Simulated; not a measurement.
A structure of germanene on germanene (facing atoms over hollows or bridges; germanene a predicted or substrate-bound sheet, here free) off equilibrium:

```yaml
crystal:
  lattice:
    - [4.02076, 0.00000, 0.00000]
    - [-2.01038, 3.48208, 0.00000]
    - [0.00000, 0.00000, 22.91000]
  atoms:
    - { symbol: Ge, position: [0.33333, 0.66667, 0.39284] }
    - { symbol: Ge, position: [0.66667, 0.33333, 0.42252] }
    - { symbol: Ge, position: [0.83333, 0.66667, 0.57748] }
    - { symbol: Ge, position: [0.16667, 0.33333, 0.60716] }
```

Computed with PBE+D3(BJ) (plane waves to 420 eV, PAW). Scalar-relativistic, without spin–orbit coupling. Its k-point mesh 12×12×1, Fermi–Dirac width 0.05 eV. A dipole correction is on.

Task: What forces act on the atoms (eV/Å, in the order given)?

Result: 
```
atom     Fx      Fy      Fz
----  -----  ------  ------
Ge1   0.000   0.002  -0.021
Ge2   0.000   0.094   0.278
Ge3   0.000  -0.094  -0.278
Ge4   0.000  -0.002   0.021
```
